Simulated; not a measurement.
Consider MgTe in the wurtzite structure (space group P6_3mc, No. 186).

```
CELL_PARAMETERS angstrom
      4.56087     0.00000     0.00000
     -2.28044     3.94983     0.00000
      0.00000     0.00000     7.41276
ATOMIC_POSITIONS crystal
  Mg 0.66667 0.33333 0.00099
  Mg 0.33333 0.66667 0.50099
  Te 0.66667 0.33333 0.62421
  Te 0.33333 0.66667 0.12421
```

Cartesian axes are those of the cell as printed.

The values are results of PBEsol/PAW, without spin-orbit coupling, earlier PAW set, not measurements.

Base values:

The band gap is 2.39 eV and the valence-band top at Γ is 0.00, -0.02, -0.02 eV.

It is then changed as follows: tensor shear ε_xz = −3.26 % (engineering shear γ = -0.0652); the atoms relax in the strained cell.

Question: Estimate the effect on the band gap.

Answer: The band gap drops by 0.15 eV (2.39 eV → 2.24 eV).

Question: Estimate the effect on the stress.

Answer: The stress (xx, yy, zz, yz, xz, xy; compression positive) is (-0.11, 0.00, 0.01, 0.00, 0.64, 0.00) GPa.

Question: Estimate the effect on the energy relative to the base.

Answer: The energy goes up by 4.3 meV/atom.

Question: What does the calculation give for the valence-band top at Γ after the change?

Answer: The valence-band top at Γ (three highest levels, from the VBM) changes from 0.00, -0.02, -0.02 eV to 0.00, -0.14, -0.26 eV.

With Te present, leaving out spin-orbit coupling can change the band edges. No phonon test of stability was made.
